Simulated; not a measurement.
A 55-atom cell of C interstitial in tetragonal MoSi2, charge 0, off equilibrium (a step of a relaxation). Calculation: PBE, PAW (plane waves to 420 eV). 4×4×4 shifted k-points, no spin polarisation. The relaxation began from host sites. No random moves were made, so the site's symmetry is held. Other starts of this defect can end lower.

```
55
Lattice="9.651 0.000 0.000 0.000 9.651 0.000 0.000 0.000 7.873" Properties=species:S:1:pos:R:3 pbc="T T T"
Mo     0.000    -0.046    -0.034
Mo     1.655     1.609     3.970
Si     0.000    -0.085     2.643
Si     0.000    -0.007     5.248
Si     1.694     1.609     1.293
Si     1.615     1.609     6.561
Mo     0.000     3.264    -0.034
Mo     1.609     4.824     3.935
Si     0.000     3.302     2.643
Si     0.000     3.224     5.248
Si     1.617     4.842     1.295
Si     1.619     4.838     6.568
Mo     0.000     6.434    -0.005
Mo     1.609     8.044     3.935
Si     0.000     6.434     2.634
Si     0.000     6.434     5.233
Si     1.617     8.027     1.295
Si     1.619     8.031     6.568
Mo     3.216    -0.001     0.002
Mo     4.825     1.609     3.942
Si     3.233    -0.008     2.642
Si     3.229    -0.010     5.241
Si     4.825     1.609     1.302
Si     4.825     1.609     6.576
Mo     3.216     3.218     0.002
Mo     4.825     4.830     3.943
Si     3.233     3.225     2.642
Si     3.229     3.227     5.241
Si     4.825     4.832     1.299
Si     4.825     4.831     6.576
Mo     3.222     6.434    -0.007
Mo     4.825     8.038     3.943
Si     3.224     6.434     2.637
Si     3.223     6.434     5.233
Si     4.825     8.036     1.299
Si     4.825     8.037     6.576
Mo     6.435    -0.001     0.002
Mo     7.996     1.609     3.970
Si     6.418    -0.008     2.642
Si     6.422    -0.010     5.241
Si     7.958     1.609     1.293
Si     8.036     1.609     6.561
Mo     6.435     3.218     0.002
Mo     8.042     4.824     3.935
Si     6.418     3.225     2.642
Si     6.422     3.227     5.241
Si     8.035     4.842     1.295
Si     8.032     4.838     6.568
Mo     6.429     6.434    -0.007
Mo     8.042     8.044     3.935
Si     6.428     6.434     2.637
Si     6.428     6.434     5.233
Si     8.035     8.027     1.295
Si     8.032     8.031     6.568
C      0.000     1.609     1.968
```

### Question
Which atoms (counted from 1) feel the largest forces, and how much energy is released by the end of this relaxation?

### Answer

```csv
atom,Fx,Fy,Fz,size (eV/Å)
Si3,0.00,-2.80,0.79,2.91
Si5,2.80,0.00,-0.79,2.91
Si9,0.00,2.80,0.79,2.91
Si41,-2.80,0.00,-0.79,2.91
```
Relaxation lowers the energy by 0.77 eV.
